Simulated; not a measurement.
Starting structure for the (111) surface of fcc Ir, one added row of Ir in 4 (bottom of the slab: a bare face, its two planes held).

```yaml
crystal:
  lattice:
    - [2.73720, 0.00000, 0.00000]
    - [-5.47440, 9.48193, 0.00000]
    - [0.00000, 0.00000, 30.00000]
  atoms:
    - { symbol: Ir, position: [0.33333, 0.91667, 0.27244] }
    - { symbol: Ir, position: [0.33333, 0.16667, 0.27244] }
    - { symbol: Ir, position: [0.33333, 0.41667, 0.27244] }
    - { symbol: Ir, position: [0.33333, 0.66667, 0.27244] }
    - { symbol: Ir, position: [0.66667, 0.83333, 0.34694] }
    - { symbol: Ir, position: [0.66667, 0.08333, 0.34694] }
    - { symbol: Ir, position: [0.66667, 0.33333, 0.34694] }
    - { symbol: Ir, position: [0.66667, 0.58333, 0.34694] }
    - { symbol: Ir, position: [0.00000, 0.75000, 0.42143] }
    - { symbol: Ir, position: [0.00000, 0.00000, 0.42143] }
    - { symbol: Ir, position: [0.00000, 0.25000, 0.42143] }
    - { symbol: Ir, position: [0.00000, 0.50000, 0.42143] }
    - { symbol: Ir, position: [0.33333, 0.66667, 0.49593] }
    - { symbol: Ir, position: [0.33333, 0.91667, 0.49593] }
    - { symbol: Ir, position: [0.33333, 0.16667, 0.49593] }
    - { symbol: Ir, position: [0.33333, 0.41667, 0.49593] }
    - { symbol: Ir, position: [0.66667, 0.58333, 0.57043] }
    - { symbol: Ir, position: [0.66667, 0.83333, 0.57043] }
    - { symbol: Ir, position: [0.66667, 0.08333, 0.57043] }
    - { symbol: Ir, position: [0.66667, 0.33333, 0.57043] }
    - { symbol: Ir, position: [0.00000, 0.50000, 0.64492] }
    - { symbol: Ir, position: [0.00000, 0.75000, 0.64492] }
    - { symbol: Ir, position: [0.00000, 0.00000, 0.64492] }
    - { symbol: Ir, position: [0.00000, 0.25000, 0.64492] }
    - { symbol: Ir, position: [0.33333, 0.41667, 0.72756] }
```

Level of theory: PBE (plane waves to 420 eV, PAW).

Slab: 25 atoms, 13.7 Å thick at the start with caps and adatoms (thin: gaps and levels are the slab's own); k 16x4x1, smearing 0.1 eV, dipole-corrected; 8 atoms held, the rest relaxed; start symmetry kept, larger cells not searched; no spin, no spin-orbit, no U. Held atoms (counted from 1): 1, 2, 3, 4, 5, 6, 7, 8.

Which atoms move most when this structure relaxes, how far, and what energy is gained?

the energy falls by 1.09 eV. In PBE it is, or lies within 0.01 eV a 1x1 cell of, the lowest of the 2 structures of its composition computed so far; subsurface sites and larger cells were not tried. Moves over a fifth of the largest (Å, atoms counted from 1):

```csv
atom,Δx,Δy,Δz
Ir25,0.00,-0.18,-0.49
Ir21,0.00,0.12,0.04
Ir22,0.00,0.06,-0.09
```

Path of the relaxation:

```csv
step,E − E_final (eV),largest force component (eV/Å)
1,1.091,2.986
2,0.390,2.199
3,0.087,0.690
4,0.026,0.359
5,0.008,0.317
6,0.000,0.047
7,0.000,0.012
```
